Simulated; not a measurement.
Worked example: relaxation of the atoms of NbIr (P4/mmm, lowered to P1 by the displaced start; 2 atoms in the cell).

Level of theory: PBEsol, default PAW files made with PBE (plane waves).

The change in words: atoms moved at random; relax: default → atoms; relax.f_tol: default → 0.1 eV/Å. Reference geometry:
```xyz
2
Lattice="2.8503 0.0000 0.0000 0.0000 2.8503 0.0000 0.0000 0.0000 3.8610" Properties=species:S:1:pos:R:3 pbc="T T T"
Ir     0.0000     0.0000     0.0000
Nb     1.4252     1.4252     1.9305
```

Reference input (self-consistent single point, DFT, PBEsol, plane waves, default PAW files made with PBE): kpoints.mp_grid.grid = 8 8 6; hamiltonian.xc = pbesol; hamiltonian.pseudopotentials = {kind: paw} (the program's default PAW files); scf.occupations.method = cold; scf.occupations.width = 0.136 eV. This run's input differs from it in these lines:

Input:
```diff
@@ -6,4 +6,4 @@
   atoms:
-    - { symbol: Ir, position: [0.000000, 0.000000, 0.000000] }
-    - { symbol: Nb, position: [0.500000, 0.500000, 0.500000] }
+    - { symbol: Ir, position: [0.020733, 0.004778, -0.009487] }
+    - { symbol: Nb, position: [0.479267, 0.495222, 0.509487] }
 kpoints:
@@ -19,2 +19,4 @@
     width: 0.136 eV
+relax:
+  f_tol: 0.1
 output:
```

Output, abridged:

```
   [... SCF lines of the steps left out ...]
relax step   1: F+E_penalty+E_count = -16295.48147211 eV  Δ(F+E_penalty+E_count) = +0.000e0 eV  max|allowed force component| = 7.004e-1 eV/Å  Δτ_max = 0.0000 Å  (5 SCF iters, dr2 threshold 1.00e-4 eV, accepted)
relax step   2: F+E_penalty+E_count = -16295.53517277 eV  Δ(F+E_penalty+E_count) = -5.370e-2 eV  max|allowed force component| = 3.118e-1 eV/Å  Δτ_max = 0.0908 Å  (6 SCF iters, dr2 threshold 3.07e-5 eV, accepted)
relax step   3: F+E_penalty+E_count = -16295.54197581 eV  Δ(F+E_penalty+E_count) = -6.803e-3 eV  max|allowed force component| = 3.439e-3 eV/Å  Δτ_max = 0.0209 Å  (5 SCF iters, accepted)
Stability not checked (fill_not_monotonic)
Free energy (F): -16295.541976 eV
Internal energy: -16295.539069 eV  (E = F + TS)
E sigma→0 (E₀):  -16295.541007 eV
Entropy (-TS):   -0.002907 eV (-1.454 meV/atom)
Fermi energy:    21.634251 eV
--- Forces (eV/Å), atoms counted from 1 ---
  atom   1  Ir     0.00345837     0.00023878    -0.00064221
  atom   2  Nb    -0.00341876    -0.00023535     0.00063763
--- Stress (GPa, compression-positive) ---
       -1.833278      -0.000001      -0.000022
       -0.000001      -1.833121      -0.000002
       -0.000023      -0.000002      -2.960071
  P = ⅓ Tr σ = -2.2088 GPa (-22.088 kbar)
   [... lines left out ...]
--- Relaxed structure (3 steps of the walk, 3 accepted, 0 SCFs on fresh bases) ---
  F+E_penalty+E_count = -16295.54197581 eV   max|allowed force component| = 3.439e-3 eV/Å
  atoms:
    - { symbol: Ir, position: [-0.00012920178366831862, -8.928486023509233e-6, 8.940790259619442e-6] }
    - { symbol: Nb, position: [0.5001292017836684, 0.5000089284860235, 0.4999910592097404] }
```

The run converged. 

Summary of the result:
- Free energy E − TS (on the zero of these files) = -16295.5420 eV
- Fermi level (on the code's own zero) = 21.63 eV
- Pressure = -2.21 GPa
- Largest force (vector length) = 0.004 eV/Å
- Relaxation steps = 3

The starting cell comes from a database of published, mostly measured structures (it also holds non-ambient and calculated ones), without a prior relaxation at this level. For this run, on top of that: atoms moved at random. Spin polarisation is off. The program's pressure includes its estimate of the finite-basis (Pulay) stress.

Cost on one core of a shared machine: roughly 30 s.
